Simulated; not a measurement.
Results of PBE-D3(BJ) (PAW) for MnHg (Pm-3m, No. 221; start COD 1522376).

Numerical settings: plane-wave cutoff 520 eV, 16×16×16 k mesh, Fermi–Dirac smearing 0.05 eV, spin-polarised with parallel moments, scalar-relativistic PAW data made under PBE.

Cell (relaxed at this level):

```yaml
crystal:
  lattice:
    - [3.27330, 0.00000, 0.00000]
    - [0.00000, 3.27330, 0.00000]
    - [0.00000, 0.00000, 3.27330]
  atoms:
    - { symbol: Mn, position: [0.50000, 0.50000, 0.50000], spin: 4.0 }
    - { symbol: Hg, position: [0.00000, 0.00000, 0.00000] }
```

Question: What does this level give for the magnetic moment (largest site, within a sphere)?

Answer: 
- magnetic moment (largest site, within a sphere): 3.80 μB

Note: the magnetic order was assumed, not searched for or taken from measurement; the relaxation could not lower the start's symmetry, so the cell can be a saddle point above a distorted one.

Spins in the cell block are starting values.

Moments are spin moments.

Spin–orbit coupling is not included; it can shift volumes and moduli of such heavy elements.

Computed values are for the static lattice.

Computing time: about 2.9 core-minutes (a rough figure).
